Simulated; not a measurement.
An input (r2SCAN, without spin-orbit coupling):

Input:
```yaml
crystal:
  lattice:
    - [0, 2.4995073073, 2.4995073073]
    - [2.4995073073, 0, 2.4995073073]
    - [2.4995073073, 2.4995073073, 0]
  atoms:
    - { symbol: N, position: [0.75, 0.75, 0.75] }
    - { symbol: In, position: [0, 0, 0] }
basis: { ecutwfc: 500, ecutrho_ratio: 4, xc_grid: 4, fft_grid_basis: typed }
kpoints: { mp_grid: { grid: [11, 11, 11] } }
hamiltonian:
  xc: r2scan
  dispersion: none
  pseudopotentials: { kind: paw }
scf: { occupations: { method: fermi_dirac, width: 0.05 }, convergence: { dr2_threshold: 0.0000000002 } }
output: { forces: true, stress: true }
checkpoint: { write: state.ck, write_every: 1000 }
```

Question: Which symmetry and how many k-points will the program report, and about how many plane waves at Γ?

Answer: Space group F-43m (ITA 216) with 24 operations, k-points 56 of 1331, and 821 plane waves at Γ.

Whether these cells are dynamically stable was not tested. All final runs are without spin polarisation. The cell was made from BN by this change: B → In. This is not the structure that InN has at room temperature and ambient pressure.
